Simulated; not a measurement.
Take La₂O₃ (space group P-3m1, No. 164) as the base.

```
La2O3
1.0
    3.94042     0.00000     0.00000
   -1.97021     3.41251     0.00000
    0.00000     0.00000     6.18831
La O
2 3
Cartesian
  0.00000   2.27500   1.53087
  1.97021   1.13750   4.65743
  0.00000   0.00000   0.00000
  0.00000   2.27500   3.99328
  1.97021   1.13750   2.19503
```

Cartesian axes are those of the cell as printed.

Level of theory: PBE (PAW, spin-orbit coupling left out), earlier PAW set.

Strains are applied to the cell and any free atomic positions relax; under biaxial strain the out-of-plane vector relaxes too; under stress the whole cell relaxes.

One change was made to it. Results:

The smallest direct gap decreases by 0.083 eV to 3.88 eV; the band gap drops by 0.129 eV to 3.71 eV.

Task: Which of these changes matches the shifts?
A. strain tensor (xx, yy, zz, yz, xz, xy) = (+0.60, +0.04, +0.91, +0.32, −0.15, −1.66) %
B. uniaxial stress, 0.5 GPa tension along z
C. isotropic strain −4.99 %
D. biaxial strain −2.31 %, plane normal [001], relaxed out of plane

Result: C, isotropic strain −4.99 %. For comparison, the band gap in the other runs: uniaxial stress, 0.5 GPa tension along z gives 3.84 eV; biaxial strain −2.31 %, plane normal [001], relaxed out of plane gives 3.80 eV; strain tensor (xx, yy, zz, yz, xz, xy) = (+0.60, +0.04, +0.91, +0.32, −0.15, −1.66) % gives 3.75 eV.

Stability under load was not tested beyond the relaxation.
